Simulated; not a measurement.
The reference is FeS2 (space group Pnnm, No. 58; non-magnetic).

```yaml
crystal:
  lattice:
    - [4.43088, 0.00000, 0.00000]
    - [0.00000, 5.40054, 0.00000]
    - [0.00000, 0.00000, 3.37928]
  atoms:
    - { symbol: Fe, position: [0.00000, 0.00000, 0.00000] }
    - { symbol: Fe, position: [0.50000, 0.50000, 0.50000] }
    - { symbol: S, position: [0.20096, 0.37783, 0.00000] }
    - { symbol: S, position: [0.70096, 0.12217, 0.50000] }
    - { symbol: S, position: [0.29904, 0.87783, 0.50000] }
    - { symbol: S, position: [0.79904, 0.62217, 0.00000] }
```

The values are results of r2SCAN/PAW, without spin-orbit coupling, not measurements.

One change was made to it. Results:

```
quantity                          base    after
-----------------------------  -------  -------
smallest direct gap            1.66 eV  1.70 eV
shortest interatomic distance  2.216 Å  2.195 Å
band gap                       1.35 eV  1.40 eV
width of the top valence band  0.90 eV  0.98 eV
```

### Question
Which change produced these results?
A) pressure 5 GPa
B) pressure 1.5 GPa
C) pressure 0.7 GPa
D) pressure 0.3 GPa

### Answer
A, pressure 5 GPa. For comparison, the shortest interatomic distance in the other runs: pressure 0.3 GPa gives 2.215 Å; pressure 1.5 GPa gives 2.210 Å; pressure 0.7 GPa gives 2.213 Å.

Load acts through the strain it causes; cell and atoms are relaxed under it. Stability against distortions was not tested. Competing high-pressure phases were not computed. Seeded moments were not kept for the base. The final runs are not spin-polarised.
